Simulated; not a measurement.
Start of a relaxation of (Hf,La)(O,F)O alloy cell Hf7LaFO15 (polar orthorhombic (Pca2_1) start), prepared with a machine-learned potential:

```xyz
24
Lattice="-0.0064 5.0904 5.1249 0.0306 -5.1892 5.2231 5.3776 -5.1591 0.0617" Properties=species:S:1:pos:R:3 pbc="T T T"
Hf     0.2330    -3.8415     6.3594
Hf     0.1806     1.3152     6.4438
Hf     5.2050    -6.5048     3.8450
Hf     5.2800    -1.5480     3.8649
La     2.6154     1.2412     3.7904
Hf     2.5640    -3.8151     3.8274
Hf     2.8243    -1.5040     6.5497
Hf     2.9129    -6.5524     6.4315
O      1.9049    -4.9071     6.9674
O      1.9729     0.2699     7.1300
O      3.3476    -5.5679     4.5510
F      3.4577    -0.6625     4.7291
O      0.6759     0.1666     4.7451
O      0.5826    -4.8221     4.5320
O      4.6187    -5.4045     2.0624
O      4.5292    -5.4263     7.3797
O      4.0307    -2.7026     7.6595
O      3.9028    -2.7250     2.5818
O      1.3682     2.7943     5.1666
O      1.6132    -2.5218     5.1791
O      4.3183    -7.7849     5.2536
O      4.2097    -2.8992     5.1237
O      1.2323    -2.4123     7.6734
O      1.2597    -2.4157     2.6225
```

All values below come from PBE (plane waves to 420 eV, PAW). Scalar-relativistic, without spin–orbit coupling. Its k-point mesh 4×4×4, Fermi–Dirac width 0.01 eV.

Held fixed: nothing of the cell; free forces relaxed under 0.03 eV/Å.

### Question
What does it relax into, and how much energy is released?

### Answer
The energy falls by 0.052 eV, and the end has space group P1.

```xyz
24
Lattice="0.0073 5.0949 5.1299 0.0488 -5.2302 5.2645 5.3959 -5.1841 0.0964" Properties=species:S:1:pos:R:3 pbc="T T T"
Hf     0.2482    -3.8814     6.4040
Hf     0.2018     1.3019     6.4626
Hf     5.2283    -6.5332     3.8845
Hf     5.3159    -1.5578     3.8988
La     2.6215     1.2506     3.7943
Hf     2.5924    -3.8500     3.8694
Hf     2.8603    -1.5308     6.5806
Hf     2.9531    -6.6155     6.5047
O      1.8988    -4.9791     7.0585
O      1.9799     0.2341     7.1661
O      3.3761    -5.6070     4.6185
F      3.4976    -0.6457     4.7706
O      0.6982     0.1503     4.7582
O      0.6329    -4.8630     4.5764
O      4.6162    -5.4362     2.1073
O      4.5623    -5.4844     7.4532
O      4.0586    -2.7513     7.6973
O      3.9312    -2.7539     2.6094
O      1.3883     2.7861     5.1847
O      1.6490    -2.5648     5.2221
O      4.3547    -7.8419     5.3110
O      4.2441    -2.9288     5.1604
O      1.2595    -2.4499     7.7245
O      1.2737    -2.4371     2.6411
```
